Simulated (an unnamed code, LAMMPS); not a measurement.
CsCl-type CoAl, bulk modulus B0

Reference value: 162 GPa (measured, room temperature, not corrected to a static lattice; as tabulated in Yamada et al. (2019), arXiv:1910.09660).

| level (code) | value (GPa) | cell (Å³/atom) |
|---|---|---|
| MEAM MoCoNiVFeAlCr_2nn.meam (LAMMPS) | 162 | 11.70 |
| LDA (unnamed code) | 208 | 10.90 |
| PBE (unnamed code) | 179 | 11.60 |
| PBEsol (unnamed code) | (withheld) | 11.25 |
| r²SCAN (unnamed code) | 198 | 11.25 |
| B3LYP (VWN-RPA form) (unnamed code) | 189 | 11.37 |
| Hartree–Fock (unnamed code) | (withheld) | 11.51 |

### Question
Fill in the missing entries.

### Answer

- PBEsol (unnamed code), value (GPa): 194
- Hartree–Fock (unnamed code), value (GPa): 175

Differences against the reference: MEAM MoCoNiVFeAlCr_2nn.meam 0.0 %, LDA +28 %, PBE +10.5 %, PBEsol +19.8 %, r²SCAN +22 %, B3LYP (VWN-RPA form) +16.7 %, Hartree–Fock +8.0 %.

Leaving aside MEAM MoCoNiVFeAlCr_2nn.meam (doubt noted below): Of the ranked levels Hartree–Fock (+8.0 %) comes nearest, but in a wrong electronic state: its spinless run opens a gap of about 3.1 eV in this metal, so the closeness is no sign of a sound description. Among them LDA (+28 %) misses by most. All 6 levels lie above the reference.

The measured value isn't corrected to a static lattice, so vibrations enter the comparison. A static lattice is as a rule stiffer than a warm one, by over a tenth in soft solids. The crystal itself was run without spin with LDA, PBE, PBEsol, r²SCAN, B3LYP (VWN-RPA form), Hartree–Fock; a magnetic state was not tried in these runs. MEAM MoCoNiVFeAlCr_2nn.meam: the potential file covers more elements than this solid holds. B3LYP (VWN-RPA form): the run has no spin polarisation, so it can have missed a magnetic state. Each level is taken at its own relaxed cell. Cutoffs and k meshes differ between the levels. The unnamed code's density-functional and Hartree–Fock values are scalar-relativistic unless marked +SOC, with PAW data made under PBE.

Empirical potentials (MEAM MoCoNiVFeAlCr_2nn.meam) are fitted to chosen data: where that held the value shown, agreement is built in, and what lay outside the fit can be far off.

Differences are worked out from the printed values.
